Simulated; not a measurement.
# Element substitutions in Nb

Base system: Nb in the bcc (W type) structure (space group Im-3m, No. 229; a = 3.2722 Å).

Each row replaces one element on all its sites; cell and atoms are relaxed.

All numbers come from DFT with PBEsol, PAW potentials and a 420 eV plane-wave cutoff, scalar-relativistic without spin-orbit coupling, earlier PAW set.

| variant | density | shortest interatomic distance |
|---|---|---|
| base | 8.81 g/cm³ | 2.834 Å |
| Nb → Sc | 3.13 g/cm³ | 3.142 Å |
| Nb → V | 6.53 g/cm³ | 2.563 Å |
| Nb → Y | 4.71 g/cm³ | 3.441 Å |

Stability against distortions was not tested. Sc and Y are hcp at room temperature and take the bcc structure only at high temperature; the values here are for static bcc cells. Nb → V was started with a magnetic moment, which died away, as expected for non-magnetic bcc V. The base started in P-1 and relaxed to Im-3m at this level. The final runs are not spin-polarised. Sc and Y have a high density of states at the Fermi level and may be magnetic at this level.
